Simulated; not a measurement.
# ZnCu2SnS4 with two functionals, pressure 5 GPa

Consider ZnCu₂SnS₄ (space group I-4, No. 82; a = 5.4685 Å, c = 10.9351 Å).

(Cell as relaxed with PBE.)

Levels (PAW, earlier PAW set): PBE (420 eV, spin-orbit coupling left out); r2SCAN (500 eV, without spin-orbit coupling).

Each level relaxes its own structure.

```
base                      PBE    r2SCAN
-------------------  --------  --------
volume per atom      20.44 Å³  19.83 Å³
lattice parameter a   5.468 Å   5.414 Å
band gap                 zero   0.47 eV
```

The change: a hydrostatic pressure of 5 GPa.

```json
[
 {"quantity": "valence-band top at Γ (three highest levels, from the VBM)", "PBE": "0.00, -0.05, -0.05 eV", "r2SCAN": "(withheld)"},
 {"quantity": "lattice parameter a", "PBE": "5.353 Å", "r2SCAN": "(withheld)"},
 {"quantity": "electron mass", "PBE": "0.056 mₑ along c, 0.063 mₑ across (at Γ)", "r2SCAN": "(withheld)"},
 {"quantity": "band gap", "PBE": "0.22 eV", "r2SCAN": "(withheld)"}
]
```

**Question.** Predict the r2SCAN column.

**Answer.** 
- valence-band top at Γ (three highest levels, from the VBM), r2SCAN: 0.00, -0.06, -0.06 eV
- lattice parameter a, r2SCAN: 5.311 Å
- electron mass, r2SCAN: 0.13 mₑ (at Γ)
- band gap, r2SCAN: 0.65 eV

PBE's lattice parameter a lies 0.042 Å above r2SCAN's (0.8 %); PBE's band gap lies 0.43 eV below r2SCAN's. Neither level is exact; r2SCAN is the comparison here, not a measurement.

Load acts through the strain it causes; cell and atoms are relaxed under it. Effective masses come from finite differences of ±0.01 Å⁻¹. Whether these cells are dynamically stable was not tested. Competing high-pressure phases were not computed. All final runs are without spin polarisation. Gaps under 0.05 eV, about the width of the smearing, are given as zero. A zero or small gap of ZnCu2SnS4 can be the functional's error rather than a property of the material.
